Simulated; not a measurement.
The parent structure is PbI₂ in the CdI2 type structure (space group P-3m1, No. 164; a = 4.5590 Å, c = 6.9727 Å). Axes: x lies along a and z along c of the hexagonal cell.

(Cell as relaxed with PBE-D3(BJ).)

Levels (PAW): PBE-D3(BJ) (420 eV, no spin-orbit coupling); r2SCAN+rVV10 (500 eV, no spin-orbit coupling).

Each level relaxes its own structure.

```json
[
 {"base": "volume per atom", "PBE-D3(BJ)": "41.84 Å³", "r2SCAN+rVV10": "42.34 Å³"},
 {"base": "lattice parameter a", "PBE-D3(BJ)": "8.615 bohr", "r2SCAN+rVV10": "8.617 bohr"},
 {"base": "band gap", "PBE-D3(BJ)": "2.18 eV", "r2SCAN+rVV10": "2.58 eV"}
]
```

Perturbation: the symmetric strain tensor [-0.0149 -0.0008 -0.0040; -0.0008 -0.0086 0.0054; -0.0040 0.0054 0.0020]; the atoms relax in the strained cell.

| quantity | PBE-D3(BJ) | r2SCAN+rVV10 |
|---|---|---|
| shortest interatomic distance | 6.095 bohr | (withheld) |
| shift of the gap caused by the change | -0.02 eV | (withheld) |
| band gap | 2.16 eV | (withheld) |
| electron mass | 0.24 mₑ along x, 0.22 mₑ along y, 0.91 mₑ along z (at A) | (withheld) |
| pressure (mean of the normal stresses, compression positive) | 0.34 GPa | (withheld) |

Problem. What does r2SCAN+rVV10 give?

Solution. 
- shortest interatomic distance, r2SCAN+rVV10: 6.089 bohr
- shift of the gap caused by the change, r2SCAN+rVV10: -0.01 eV
- band gap, r2SCAN+rVV10: 2.57 eV
- electron mass, r2SCAN+rVV10: 0.25 mₑ along x, 0.23 mₑ along y, 1.1 mₑ along z (at A)
- pressure (mean of the normal stresses, compression positive), r2SCAN+rVV10: 0.36 GPa

PBE-D3(BJ)'s shortest interatomic distance lies 0.006 bohr above r2SCAN+rVV10's (0.1 %); PBE-D3(BJ)'s band gap lies 0.405 eV below r2SCAN+rVV10's. Neither level is exact; r2SCAN+rVV10 is the comparison here, not a measurement.

With I and Pb present, leaving out spin-orbit coupling can change the band edges. Effective masses come from finite differences of ±0.01 Å⁻¹. No phonon test of stability was made.
